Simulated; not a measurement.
Starting structure for the (11-21) surface of wurtzite GaN in its 1x1 cell (cut with top plane Ga + N, bottom plane Ga + N), relaxed from an ideal cut (the real face may reconstruct), with unlike faces, outermost plane spacing 0.19 Å in the ideal cut, from a spin-polarised start.

```
CELL_PARAMETERS angstrom
      5.57456     0.00000     0.00000
      2.78728     5.48450     0.00000
      0.00000     0.00000    28.00000
ATOMIC_POSITIONS crystal
  N  0.50532 0.65604 0.29058
  Ga 0.89498 0.54338 0.29735
  N  0.06713 0.19908 0.31805
  Ga 0.79012 0.08643 0.32482
  N  0.96227 0.74213 0.34552
  Ga 0.35193 0.62947 0.35229
  N  0.52408 0.28517 0.37299
  Ga 0.24707 0.17252 0.37976
  N  0.41922 0.82822 0.40046
  Ga 0.80888 0.71557 0.40724
  N  0.98103 0.37127 0.42793
  Ga 0.70403 0.25861 0.43471
  N  0.87618 0.91431 0.45541
  Ga 0.26584 0.80166 0.46218
  N  0.43799 0.45736 0.48288
  Ga 0.16098 0.34471 0.48965
  N  0.33313 0.00041 0.51035
  Ga 0.72279 0.88775 0.51712
  N  0.89494 0.54345 0.53782
  Ga 0.61793 0.43080 0.54459
  N  0.79008 0.08650 0.56529
  Ga 0.17974 0.97385 0.57207
  N  0.35189 0.62955 0.59276
  Ga 0.07489 0.51689 0.59954
  N  0.24704 0.17259 0.62024
  Ga 0.63670 0.05994 0.62701
  N  0.80885 0.71564 0.64771
  Ga 0.53184 0.60298 0.65448
  N  0.70399 0.25869 0.67518
  Ga 0.09365 0.14603 0.68195
  N  0.26580 0.80173 0.70265
  Ga 0.98879 0.68908 0.70942
```

All values below come from PBE (plane waves to 420 eV, PAW).

Slab: 32 atoms, Ga16N16, 11.7 Å thick at the start; k 5x5x1, smearing 0.025 eV, dipole-corrected; all atoms relaxed; no symmetry held; spin-polarised from one start with parallel moments (other orders not tried), no spin-orbit, no U.

Which atoms move most when this structure relaxes, how far, and what energy is gained?

the energy falls by 1.41 eV. The run ends with a moment of 1.7 μB a cell, a value that depends on the mesh. Moves over a fifth of the largest (Å, atoms counted from 1):

```
atom     Δx     Δy     Δz
----  -----  -----  -----
Ga2   -0.19  -0.03   0.23
Ga4    0.18   0.02   0.21
Ga30  -0.18  -0.13  -0.17
N1    -0.06  -0.21  -0.09
Ga32   0.15   0.00  -0.10
Ga6    0.03   0.00  -0.10
Ga28   0.01  -0.02   0.08
N31    0.03   0.06  -0.01
Ga26   0.00   0.05   0.04
```

Path of the relaxation:

```
step  E − E_final (eV)
----  ----------------
1                1.410
2                0.342
3                0.026
4                0.003
5                0.000
6                0.000
```
